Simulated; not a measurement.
Amorphous Al28O45In2, 75 atoms at 3.31 g/cm³, one PBE-relaxed geometry, zone centre. Methods: PBE, scalar-relativistic without spin-orbit coupling; r2SCAN, scalar-relativistic without spin-orbit coupling; HSE06, scalar-relativistic without spin-orbit coupling. Plane waves to 420 eV (r2SCAN 500 eV); exact exchange is cut at the cell's faces. At PBE the levels at the filled edge of the gap are localised (band-tail or defect states), and the nearest spread-out levels lie 3.3 eV apart at the zone centre. All rungs ran without spin polarisation.

Preparation: random packing, a CHGNet melt and quench, and a DFT relaxation. O atoms were pushed apart under 1.9 Å during the dynamics, to hinder bonds among them. The hot cell started wider than the set density and was brought back towards it in steps. It is the lowest in DFT energy of 2 quenches. It is a model cell: composition and starting density were chosen by hand, and all elements were melted together. No dispersion term was used. Its density started from a set value of 3.40 and ended at 3.31 g/cm³. Cooling (nominally 280 K/ps over its main leg) ran many orders faster than in experiment, which tends to leave more defects and strain. Values belong to this one cell and scatter from quench to quench. The volume was free in the relaxation, at fixed shape. Stress components on the final sampling reach 2.5 GPa.

The relaxation ran on the zone centre alone. At PBE the level gap is 2.89 eV on a 2×2×2 Γ-centred mesh, and the spacing at the zone centre alone 2.89 eV.

Question: What zone-centre spacing does r2SCAN give, roughly?

Answer: 3.47 eV (+0.59 eV against PBE).

Question: What zone-centre spacing does HSE06 give, roughly?

Answer: 4.54 eV (+1.65 eV against PBE).

The highest filled and the lowest empty state spread over these numbers of atoms (participation numbers): PBE: 2.6 and 24.9; r2SCAN: 2.5 and 22.6; HSE06: 2.4 and 24.6.
